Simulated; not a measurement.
Unnamed-code run on SnO (Pm, 4 atoms in the cell): self-consistent single point.

Method of the run: PBEsol, default PAW files made with PBE (plane waves; the unnamed code).

```xyz
4
Lattice="3.3718 0.0000 0.0000 0.0000 5.7025 0.0000 0.0000 0.0000 4.2431" Properties=species:S:1:pos:R:3 pbc="T T T"
Sn     0.0000     1.3225     2.2273
Sn     1.6859     4.3800     0.0558
O      0.0000     5.0823     3.1266
O      1.6859     0.6201     1.0050
```

Reference input (self-consistent single point, DFT, PBEsol, plane waves, default PAW files made with PBE): basis.ecutwfc = 30.9 Ry; kpoints.mp_grid.grid = 6 4 5; hamiltonian.xc = pbesol; hamiltonian.pseudopotentials = {kind: paw} (the program's default PAW files); scf.occupations.method = fixed. This run's input differs from it in these lines:

Unnamed-code input:
```diff
@@ -11,3 +11,3 @@
 basis:
-  ecutwfc: 30.9 Ry
+  ecutwfc: 10.7 Ry
 kpoints:
```

Output, abridged:

```
SCF iter   1: F=—  HF=-12909.500270 eV  |F-HF|=—  |Δ(HF+E_count)|=         —  Δρ=3.29e-1  dr2=5.82e1  ethr=1.77e-3  ⟨swp⟩=4.5  Hψ=3846  notcnv=0  defer=82
all-band conjugate gradients solve this SCF's bands
   [... lines left out ...]
SCF iter   6: F=—  HF=-12881.444987 eV  |F-HF|=—  |Δ(HF+E_count)|=   4.08e-4  Δρ=4.30e-4  dr2=2.36e-4  ethr=5.38e-6  ⟨swp⟩=2.0  Hψ=1385  notcnv=0  defer=88
SCF iter   7: F=—  HF=-12881.444953 eV  |F-HF|=—  |Δ(HF+E_count)|=   3.43e-5  Δρ=1.19e-4  dr2=1.25e-5  ethr=5.89e-7  ⟨swp⟩=2.0  Hψ=1312  notcnv=0  defer=72
SCF iter   8: F=—  HF=-12881.445983 eV  |F-HF|=—  |Δ(HF+E_count)|=   1.03e-3  Δρ=2.29e-5  dr2=4.66e-7  ethr=3.13e-8  ⟨swp⟩=2.5  Hψ=1796  notcnv=0  defer=36
SCF iter   9: F=-12881.445983 eV  HF=-12881.445983 eV  |F-HF|=1.69e-8  |Δ(HF+E_count)|=   1.73e-7  Δρ=6.61e-6  dr2=4.30e-8  ethr=2.50e-10  ⟨swp⟩=6.7  Hψ=4742  notcnv=0
SCF 1 converged in 9 iterations: F = -12881.445983 eV  dr2 = 4.30e-8
Free energy (F): -12881.445983 eV
Internal energy: -12881.445983 eV  (E = F + TS)
E sigma→0 (E₀):  -12881.445983 eV
Fermi energy:    7.520228 eV
--- Forces (eV/Å), atoms counted from 1 ---
  atom   1  Sn     0.00000000     1.20296411     1.14169397
  atom   2  Sn     0.00000000    -1.25626987     1.16238530
  atom   3  O     -0.00000000    -0.25644917    -1.12676724
  atom   4  O     -0.00000000     0.30979449    -1.17732139
--- Stress (GPa, compression-positive) ---
       12.762819       0.000000       0.000000
        0.000000      15.225526      -0.295094
        0.000000      -0.295094       7.608959
  P = ⅓ Tr σ = 11.8658 GPa (118.658 kbar)
  The stress holds the Pulay correction. Without it, at fixed plane waves, as pw.x and ABINIT print it: P = -875.5372 GPa
```

The run converged in 9 iterations. Against the reference run the free energy goes up by 34.9 eV/atom, the pressure goes from -4.44 to 11.87 GPa, the largest force goes from 0.840 to 1.712 eV/Å and the gap on the mesh goes from 1.596 to 1.239 eV. The full log also holds: “WARN: iter 1: σ=0 fill of 20 bands saw a band overlap (occupied 9.9259 eV > unoccupied 9.6080 eV) — on an unconverged iterate often a transient of an (band_overlap_at_count)”.

The starting cell comes from a database of computed structures (which also holds hypothetical and non-ambient phases and stackings), without a prior relaxation at this level. Its lattice was rescaled by up to half a per cent. One atom was moved a little off its site on purpose. The forces above 1 eV/Å come from the low cutoff: in the same geometry the reference run's largest force is 0.840 eV/Å. The unnamed code's pressure includes its estimate of the finite-basis (Pulay) stress. Without the estimate this run gives -875.54 GPa. The cutoff lies below the one recommended for these files.
